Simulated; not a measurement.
Base system: CaSe in the rock salt structure (space group Fm-3m, No. 225; a = 5.869 Å). Axes: x, y, z lie along the cube axes.

The values are results of PBEsol (PAW, no spin-orbit coupling), not measurements.

Perturbation: a pure shear with ε_xy = ε_yx = 0.0086, atoms relaxed at fixed cell.

Q: Predict the stress tensor and what it implies for the stiffness.

A: Stress of the strained cell less that of the base (GPa, compression positive):
```
   0.00   -0.47    0.00
  -0.47    0.00    0.00
   0.00    0.00   -0.01
```

Then −Δσ/γ with γ = 2ε = 0.0172 gives relaxed-ion elastic constants: C66 ≈ 27 GPa.

Whether these cells are dynamically stable was not tested.
